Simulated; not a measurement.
# How the smallest direct gap on the k points sampled of antifluorite Li2S moves with the method

No measured value is used here.

| level (code) | value (eV) |
|---|---|
| LDA | ? |
| PBE | ? |
| r²SCAN | 4.90 |
| r²SCAN0 | 6.36 |
| Hartree–Fock | 11.78 |
| G0W0@HSE06 | 6.55 |
| G0W0@PBEsol | 5.96 |

Some entries are withheld; supply them.


- LDA, value (eV): 4.02
- PBE, value (eV): 4.23

At these levels the smallest gap is indirect and lower: LDA 3.17, PBE 3.39, r²SCAN 3.88, r²SCAN0 5.31, Hartree–Fock 10.45, G0W0@HSE06 5.66, G0W0@PBEsol 5.13 eV. Computed values are for a static lattice.  G0W0@HSE06: GW on a hybrid start was not checked against another program. Values are at the measured cell. Cutoffs and k meshes differ between the levels. The program's density-functional and Hartree–Fock values are scalar-relativistic unless marked +SOC, with PAW data made under PBE.
